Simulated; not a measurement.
Base system: C in the diamond structure (space group Fd-3m, No. 227; a = 3.572 Å). Axes: x, y, z lie along the cube axes.

Calculations: PBE (PAW, without spin-orbit coupling).

Base values:

The valence-band top at Γ is 0.00, 0.00, 0.00 eV and the volume per atom is 5.69 Å³. The pressure is 0.00 GPa and the band gap is 4.13 eV.

Now apply this change: biaxial strain +0.42 %, plane normal [111], relaxed out of plane (Cartesian); in-plane vectors clamped, the third vector and the atoms free.

Question: How does this affect the energy relative to the base?

Answer: The energy grows by 0.8 meV/atom.

Question: What does the calculation give for the valence-band top at Γ after the change?

Answer: The valence-band top at Γ (three highest levels, from the VBM) becomes 0.00, -0.01, -0.01 eV (base: 0.00, 0.00, 0.00 eV).

Question: Estimate the effect on the volume per atom.

Answer: The volume per atom grows by 0.05 Å³, from 5.69 Å³ to 5.74 Å³.

Question: Estimate the effect on the pressure.

Answer: The pressure (mean of the normal stresses, compression positive) goes from zero to -3.38 GPa.

Question: What happens to the band gap?

Answer: The band gap falls by 0.02 eV to 4.11 eV.

Gaps are Kohn–Sham eigenvalue differences; semilocal functionals usually give less than the measured gap. No phonon test of stability was made.
